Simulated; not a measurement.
A zone-centre phonon calculation of SiSbPt5 (P4/mmm, 7 atoms in the cell) with the program.

Computed with LDA (PW92), default PAW files made with PBE (plane waves).

```yaml
crystal:
  lattice:
    - [3.91277, 0.00000, 0.00000]
    - [0.00000, 3.91277, 0.00000]
    - [0.00000, 0.00000, 7.48421]
  atoms:
    - { symbol: Si, position: [0.50000, 0.50000, 0.00000] }
    - { symbol: Sb, position: [0.00000, 0.00000, 0.50000] }
    - { symbol: Pt, position: [0.00000, 0.00000, 0.00000] }
    - { symbol: Pt, position: [0.50000, 0.00000, 0.74882] }
    - { symbol: Pt, position: [0.50000, 0.00000, 0.25118] }
    - { symbol: Pt, position: [0.00000, 0.50000, 0.74882] }
    - { symbol: Pt, position: [0.00000, 0.50000, 0.25118] }
```

Reference input (self-consistent single point, DFT, LDA (PW92), plane waves, default PAW files made with PBE): basis.ecutwfc = 420 eV; kpoints.mp_grid.grid = 9 9 5; hamiltonian.xc = lda; hamiltonian.pseudopotentials = {kind: paw} (the program's default PAW files); scf.occupations.method = gaussian; scf.occupations.width = 0.1 eV. This run's input differs from it in these lines:

Input:
```diff
@@ -22,7 +22,5 @@
 scf:
-  occupations: { method: gaussian, width: 0.1 }
-output:
-  forces: true
-  eigenvalues: true
-  stress: true
+  occupations: { method: gaussian, width: 0.05 }
+phonons:
+  method: dfpt
```

Output (repeated stretches shortened):

```
SCF iter   1: F=—  HF=-68171.396325 eV  |F-HF|=—  |Δ(HF+E_count)|=         —  Δρ=7.59e-3  dr2=3.14e-2  ethr=1.77e-3  ⟨swp⟩=6.0  Hψ=18478  notcnv=0  defer=11
all-band conjugate gradients solve this SCF's bands
preconditioner: auto → LDOS
SCF iter   2: F=—  HF=-68171.390984 eV  |F-HF|=—  |Δ(HF+E_count)|=   5.34e-3  Δρ=2.73e-3  dr2=8.55e-3  ethr=2.88e-5  ⟨swp⟩=2.1  Hψ=8861  notcnv=0  defer=369
   [... lines left out ...]
SCF iter   7: F=—  HF=-68171.387258 eV  |F-HF|=—  |Δ(HF+E_count)|=   1.83e-6  Δρ=1.17e-5  dr2=4.65e-7  ethr=5.12e-9  ⟨swp⟩=2.3  Hψ=6285  notcnv=0  defer=369
SCF iter   8: F=—  HF=-68171.387258 eV  |F-HF|=—  |Δ(HF+E_count)|=   5.63e-8  Δρ=1.57e-6  dr2=5.51e-9  ethr=4.27e-10  ⟨swp⟩=2.0  Hψ=5534  notcnv=0  defer=369
SCF iter   9: F=—  HF=-68171.387258 eV  |F-HF|=—  |Δ(HF+E_count)|=  4.37e-10  Δρ=2.73e-7  dr2=7.00e-11  ethr=5.05e-12  ⟨swp⟩=2.1  Hψ=6818  notcnv=0  defer=369
SCF iter  10: F=-68171.387258 eV  HF=-68171.387258 eV  |F-HF|=4.37e-11  |Δ(HF+E_count)|=  1.46e-11  Δρ=6.98e-8  dr2=6.47e-12  ethr=1.00e-12  ⟨swp⟩=11.1  Hψ=25870  notcnv=0
SCF 1 converged in 10 iterations: F = -68171.387258 eV  dr2 = 6.47e-12
DFPT response loops at Γ: preconditioner auto → Kerker (q_TF=auto, 2.706 Å⁻¹) (partly filled bands, converged f_vac=0.018) …
Free energy (F): -68171.387258 eV
Internal energy: -68171.381814 eV  (E = F + TS)
E sigma→0 (E₀):  -68171.384536 eV
Entropy (-TS):   -0.005445 eV (-0.778 meV/atom)
Fermi energy:    19.523707 eV
--- Phonons (Γ-DFPT): 9 representative perturbations + reference, on 75 of 405 k-points (Σ response iterations 33) ---
  k mesh reduced under 4 symmetry operations, with k and −k counted as one. Each operation leaves every solved displacement unchanged or reverses it
  ASR residual: 9.513e-5 → 0.000e0 eV/Å²; symmetrization residual: 1.344e-5 eV/Å²
  ASR residual per site (eV/Å²): 1.15e-5 2.80e-5 4.26e-5 9.51e-5 9.51e-5 9.51e-5 9.51e-5
  Γ frequencies (cm⁻¹): -14.22 -14.22 0.00 0.00 0.00 56.61 56.61 63.12 71.14 86.09 86.09 112.00 115.92 115.92 120.60 172.43 172.43 187.91 196.97 196.97 208.10
  non-analytic LO–TO correction: not included (Born effective charges unavailable; polar crystals: no LO–TO splitting at Γ)
```

The run converged in 10 iterations. 

Summary of the result:
```
Item                                                                                                                                           Result
--------------------------------------------------------  -------------------------------------------------------------------------------------------
Free energy E − TS (on the zero of these files)                                                                                        -68171.3873 eV
Fermi level (on the code's own zero)                                                                                                         19.52 eV
Zone-centre frequencies (cm⁻¹; negative means imaginary)  -14, -14, 0, 0, 0, 57, 57, 63, 71, 86, 86, 112, 116, 116, 121, 172, 172, 188, 197, 197, 208
```

The starting cell comes from a database of computed structures (which also holds hypothetical and non-ambient phases and stackings), without a prior relaxation at this level. Its lattice was rescaled by up to half a per cent. Spin-orbit coupling is off. Spin polarisation is off.

Cost on one core of a shared machine: roughly 10 min.
